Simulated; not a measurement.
Take HfC in the rock salt structure (space group Fm-3m, No. 225; a = 4.651 Å; relaxed with 0.1 eV smearing) as the base. Axes: x, y, z lie along the cube axes.

Method: plane-wave PAW DFT at the PBE level (unnamed code 420 eV), no spin-orbit coupling.

The change: uniaxial strain ε_xx = −3.41 %, all other strain components held at zero; the atoms relax in the strained cell.

### Question
Predict the stress tensor and what it implies for the stiffness.

### Answer
Stress of the strained cell less that of the base (GPa, compression positive):
```
   20.4     0.0     0.0
    0.0     3.7     0.0
    0.0     0.0     3.7
```

Then −Δσ_ii/ε with ε = -0.0341 gives secant stiffness values (nonlinear terms included at this strain): C11 ≈ 600 GPa, C12 ≈ 108 GPa and C13 ≈ 108 GPa.

As a check, the harmonic strain energy ½ V₀ σ:ε is 27 meV/atom; the computed energy rise is 26 meV/atom.

Whether these cells are dynamically stable was not tested. All final runs are without spin polarisation.
